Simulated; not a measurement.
Worked example: self-consistent single point of SiS₂ (I-42d, 6 atoms in the cell) in the unnamed code

Method: LDA (PW92), default PAW files made with PBE (plane waves; the unnamed code).

The input file:

Unnamed-code input:
```yaml
# SiS2
crystal:
  lattice:
    - [-2.79351300, 2.79351300, 4.35866500]
    - [2.79351300, -2.79351300, 4.35866500]
    - [2.79351300, 2.79351300, -4.35866500]
  atoms:
    - { symbol: Si, position: [0.75000000, 0.25000000, 0.50000000] }
    - { symbol: Si, position: [0.00000000, 0.00000000, 0.00000000] }
    - { symbol: S, position: [0.09201000, 0.12500000, 0.46701000] }
    - { symbol: S, position: [0.87500000, 0.34201000, 0.96701000] }
    - { symbol: S, position: [0.65799000, 0.62500000, 0.53299000] }
    - { symbol: S, position: [0.37500000, 0.90799000, 0.03299000] }
basis:
  ecutwfc: 420.0 eV
kpoints:
  mp_grid:
    grid: [6, 6, 6]
hamiltonian:
  xc: lda
  pseudopotentials:
    kind: paw
scf:
  occupations:
    method: fermi_dirac
    width: 0.05 eV
output:
  forces: true
  eigenvalues: true
  stress: true
```

The program printed (abridged):

```
WARN dft: RAYON_NUM_THREADS=1 ignored (pool sized by the plan → 1); use --threads N
Pseudopotentials: kind: paw
Pseudopotential: Si, paw, valence charge 4
Pseudopotential: S, paw, valence charge 6
Crystal: 6 atoms, lattice volume = 136.055 Å³
Basis set: ecut = 420 eV, 2687 PW (Γ)
Bands: 22, of which v1, the nominal top of the filled ones, is band 16 counted from 1 (15 counted from 0)
Symmetry: 8 space group operations
Space group: I-42d (ITA 122), of the structure as read, at distance tolerance 5.1e-5 Å
k-points: 30 of 216 (time reversal used)
PAW frozen core: Si, regenerated for the run's functional, and the local potential with it
PAW frozen core: S, regenerated for the run's functional, and the local potential with it
Initial density: superposition of atomic densities (neutral atoms: chi_scale 0, normalization atom), corrected by the library's trained network
Initial wavefunctions: pseudopotential atomic-orbital guess
Eigensolver: davidson
Functional: x = slater, c = lda
SCF iter   1: F=—  HF=-4699.186433 eV  |F-HF|=—  |Δ(HF+E_count)|=         —  Δρ=5.05e-3  dr2=3.01e-2  ethr=1.77e-3  ⟨swp⟩=7.6  Hψ=4044  notcnv=0
all-band conjugate gradients solve this SCF's bands
preconditioner: auto → none
SCF iter   2: F=—  HF=-4699.179981 eV  |F-HF|=—  |Δ(HF+E_count)|=   6.45e-3  Δρ=2.36e-3  dr2=5.02e-3  ethr=9.39e-5  ⟨swp⟩=1.8  Hψ=1116  notcnv=0  defer=4
SCF iter   3: F=—  HF=-4699.178898 eV  |F-HF|=—  |Δ(HF+E_count)|=   1.08e-3  Δρ=2.82e-4  dr2=1.12e-4  ethr=1.57e-5  ⟨swp⟩=1.1  Hψ=634  notcnv=0  defer=4
SCF iter   4: F=—  HF=-4699.178874 eV  |F-HF|=—  |Δ(HF+E_count)|=   2.38e-5  Δρ=5.60e-5  dr2=6.12e-6  ethr=3.50e-7  ⟨swp⟩=2.1  Hψ=1064  notcnv=0  defer=4
SCF iter   5: F=—  HF=-4699.178870 eV  |F-HF|=—  |Δ(HF+E_count)|=   4.05e-6  Δρ=2.09e-5  dr2=3.93e-7  ethr=1.91e-8  ⟨swp⟩=2.0  Hψ=989  notcnv=0  defer=4
SCF iter   6: F=-4699.178870 eV  HF=-4699.178870 eV  |F-HF|=2.52e-8  |Δ(HF+E_count)|=   4.64e-8  Δρ=3.40e-6  dr2=3.24e-8  ethr=3.13e-10  ⟨swp⟩=10.1  Hψ=3406  notcnv=0
SCF 1 converged in 6 iterations: F = -4699.178870 eV  dr2 = 3.24e-8
SCF converged after 6 iterations
Free energy (F): -4699.178870 eV
Harris-Foulkes:  -4699.178870 eV  (|F-HF|=2.52e-8)
Internal energy: -4699.178870 eV  (E = F + TS)
E sigma→0 (E₀):  -4699.178870 eV
Fermi energy:    4.760059 eV
--- Per-component energies (eV) ---
  E_band       = -64.430176
  E_kinetic    = 511.893471
  E_local      = -721.123085  (includes V_loc(G=0)·N_el)
  E_nonlocal   = 169.703699
  E_hartree    = 223.937166
  E_xc         = -494.351458
  E_vxc        = -444.945502  (∫ρ·V_xc dr)
  E_paw        = -3247.406200  (= ΣΔE_a)
  E_vpaw       = -27.830924  (= ΣTr[D̂ρ^β])
  E_aug_tail   = 0.000017  (compensation charges beyond the density's cutoff)
  E_ewald      = -1142.613930
  E_core_change = 0.781452  (= ΣΔE_core)
  E_smearing   = -0.000000  (= −TS)
  E_closure    = 0.000000  (closes the sum)
  Σ components = -4699.178870   (vs F -4699.178870, Δ=0.00e0)
--- Forces (eV/Å), atoms counted from 1 ---
  atom   1  Si     0.00000000     0.00000000     0.00000000
  atom   2  Si     0.00000000    -0.00000000    -0.00000000
  atom   3  S      0.00000000    -0.10069352     0.00000000
  atom   4  S     -0.10069352     0.00000000     0.00000000
  atom   5  S      0.00000000     0.10069352     0.00000000
  atom   6  S      0.10069352    -0.00000000     0.00000000
  max |Σ_I F_I| component: 9.71e-17 eV/Å
--- Stress (GPa, compression-positive) ---
       -2.691277       0.000000       0.000000
        0.000000      -2.691277      -0.000000
        0.000000      -0.000000      -2.818537
  P = ⅓ Tr σ = -2.7337 GPa (-27.337 kbar)
  The stress holds the Pulay correction. Without it, at fixed plane waves, as pw.x and ABINIT print it: P = -2.7531 GPa
--- Band table (eV; the first three rows and the last of 30) ---
  k-point 0: bands = ["-10.8902", "-8.5625", "-8.5625", "-8.0824", "-5.1755", "-1.6438", "-1.6438", "-0.8898", "-0.8025", "-0.0059", "1.5043", "1.8504", "1.8504", "2.6941", "2.6941", "3.0468", "6.2246", "7.0397", "7.4007", "8.6558", "8.6558", "9.2836"]
  k-point 1: bands = ["-10.7563", "-8.7793", "-8.5969", "-8.1655", "-4.9351", "-2.1989", "-1.4817", "-0.6554", "-0.2364", "-0.1027", "1.6978", "1.8040", "1.9146", "2.3493", "2.6057", "2.7945", "6.5404", "7.3877", "7.7209", "8.4511", "8.7138", "9.3781"]
  k-point 2: bands = ["-10.3809", "-9.2672", "-8.6383", "-8.3827", "-4.3580", "-2.9292", "-1.0371", "-0.4645", "-0.2427", "0.5196", "1.1106", "1.7873", "2.3105", "2.3384", "2.6505", "2.7728", "6.8913", "7.1286", "7.7523", "8.1832", "8.7328", "8.8456"]
  k-point 29: bands = ["-9.8252", "-9.8252", "-8.6640", "-8.6640", "-3.3436", "-3.3436", "-0.8145", "-0.8145", "0.9914", "0.9914", "1.2840", "1.2840", "1.3476", "1.3476", "3.0329", "3.0329", "6.5315", "6.5315", "6.6992", "6.6992", "8.9653", "8.9653"]
```

The run converged in 6 iterations.

The starting cell comes from a database of computed structures (which also holds hypothetical and non-ambient phases and stackings), without a prior relaxation at this level. Its lattice was rescaled by up to half a per cent. The unnamed code's pressure includes its estimate of the finite-basis (Pulay) stress.
